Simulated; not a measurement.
Given:

```yaml
crystal:
  lattice:
    - [3.67409, 0.00000, 0.00000]
    - [0.00000, 3.67409, 0.00000]
    - [0.00000, 0.00000, 13.91404]
  atoms:
    - { symbol: K, position: [0.50000, 0.00000, 0.75000] }
    - { symbol: K, position: [0.00000, 0.50000, 0.25000] }
    - { symbol: Fe, position: [0.50000, 0.50000, 0.00000] }
    - { symbol: Fe, position: [0.00000, 0.00000, 0.50000] }
    - { symbol: Fe, position: [0.00000, 0.00000, 0.00000] }
    - { symbol: Fe, position: [0.50000, 0.50000, 0.50000] }
    - { symbol: As, position: [0.50000, 0.00000, 0.39955] }
    - { symbol: As, position: [0.00000, 0.50000, 0.89955] }
    - { symbol: As, position: [0.50000, 0.00000, 0.10045] }
    - { symbol: As, position: [0.00000, 0.50000, 0.60045] }
```

Spin-polarised, with starting moments of sign K0 K0 Fe+ Fe− Fe+ Fe− As0 As0 As0 As0.

All numbers come from PBEsol, no SOC. k-mesh 11×11×3 (Γ-centred); smearing 0.05 eV (Fermi–Dirac).

Problem. Predict the largest site moment, band gap and space group.

Solution. The largest site moment is 0.84 μB and the band gap is zero. The space group (of the atoms, moments ignored) is I4/mmm (No. 139).

The magnetic state is the one reached from the starting moments; the real material's order can differ, and small cells can't hold many antiferromagnetic ones. Stability against distortions was not tested. The cell was made from KFe2As2 (space group I4/mmm, No. 139; ferromagnetic; a cell from a computed database, its experimental status unchecked) by this change: ↑↓↑↓ start, q = (1/2, 1/2, 1/2), 10 atoms.
